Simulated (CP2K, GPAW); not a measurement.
A GPAW input for a self-consistent single point of Os (P1, 4 atoms in the cell) (DFT PBE, plane waves, GPAW PAW datasets PBE (gpaw-data 1.0.1)):

```python
from ase import Atoms
from ase.units import GPa
from gpaw import GPAW

atoms = Atoms(['Os', 'Os', 'Os', 'Os'],
              cell=[[2.743426, 0.000000, 0.000000],
                    [-1.371713, 2.375876, 0.000000],
                    [0.000000, 0.000000, 8.826990]],
              scaled_positions=[[-0.013740, -0.015714, -0.005362],
                                [0.035486, 0.019043, 0.496638],
                                [0.315243, 0.669016, 0.252963],
                                [0.663010, 0.327655, 0.755760]],
              pbc=True)

calc = GPAW(mode={'name': 'pw', 'ecut': 600},
            xc='PBE',
            kpts=(9, 9, 3),
            occupations={'name': 'methfessel-paxton', 'width': 0.1, 'order': 0},
            nbands=-12,
            symmetry={'symmorphic': False, 'tolerance': 0.0005},
            maxiter=120,
            txt='-')

atoms.calc = calc

energy = atoms.get_potential_energy()
print('Energy (eV):', round(energy, 6))
forces = atoms.get_forces()
print('Forces (eV/Ang):')
print(forces.round(5))
stress = atoms.get_stress()
print('Stress (GPa, Voigt):', (stress / GPa).round(4))
```

Problem. Give the CP2K input for the same structure, mesh, smearing and functional.

Solution. One input that does it (others would too):

```
&GLOBAL
  PROJECT calc
  RUN_TYPE ENERGY_FORCE
  PRINT_LEVEL LOW
&END GLOBAL
&FORCE_EVAL
  METHOD Quickstep
  STRESS_TENSOR ANALYTICAL
  &DFT
    BASIS_SET_FILE_NAME BASIS_MOLOPT
    POTENTIAL_FILE_NAME GTH_POTENTIALS
    &QS
      METHOD GPW
      EPS_DEFAULT 1E-10
    &END QS
    &MGRID
      CUTOFF 500
      REL_CUTOFF 60
      NGRIDS 5
    &END MGRID
    &SCF
      SCF_GUESS ATOMIC
      EPS_SCF 1E-7
      MAX_SCF 100
      ADDED_MOS 11
      &DIAGONALIZATION
        ALGORITHM STANDARD
      &END DIAGONALIZATION
      &MIXING
        METHOD BROYDEN_MIXING
        ALPHA 0.3
        NBUFFER 10
        BETA 1
      &END MIXING
      &SMEAR ON
        METHOD GAUSSIAN
        SIGMA [eV] 0.1
      &END SMEAR
    &END SCF
    &KPOINTS
      SCHEME MONKHORST-PACK 9 9 3
    &END KPOINTS
    &XC
      &XC_FUNCTIONAL PBE
      &END XC_FUNCTIONAL
    &END XC
    &PRINT
      &MO
        EIGENVALUES T
        OCCUPATION_NUMBERS T
        NDIGITS 8
        FILENAME mo
        &EACH
          QS_SCF 0
        &END EACH
        ADD_LAST NUMERIC
      &END MO
      &MULLIKEN OFF
      &END MULLIKEN
    &END PRINT
  &END DFT
  &SUBSYS
    &CELL
      ABC 2.74342600 2.74342547 8.82699000
      ALPHA_BETA_GAMMA 90.00000000 90.00000000 120.00000636
      PERIODIC XYZ
    &END CELL
    &COORD
      SCALED
      Os      -0.01374000    -0.01571400    -0.00536200
      Os       0.03548600     0.01904300     0.49663800
      Os       0.31524300     0.66901600     0.25296300
      Os       0.66301000     0.32765500     0.75576000
    &END COORD
    &KIND Os
      BASIS_SET DZVP-MOLOPT-SR-GTH
      POTENTIAL GTH-PBE-q16
    &END KIND
  &END SUBSYS
  &PRINT
    &FORCES ON
    &END FORCES
    &STRESS_TENSOR ON
    &END STRESS_TENSOR
  &END PRINT
&END FORCE_EVAL
```

Basis settings and potentials, where a program has them, do not carry over. This input uses DFT PBE, GPW, DZVP-MOLOPT-SR-GTH basis, GTH-PBE potentials (GTH_POTENTIALS).

The starting cell was generated: these elements placed on a structure prototype, without a prior relaxation; it need not be a known phase or ordering of this composition. Its lattice was rescaled by a random factor within 2.5 % of one. For this run, on top of that: atoms moved at random.
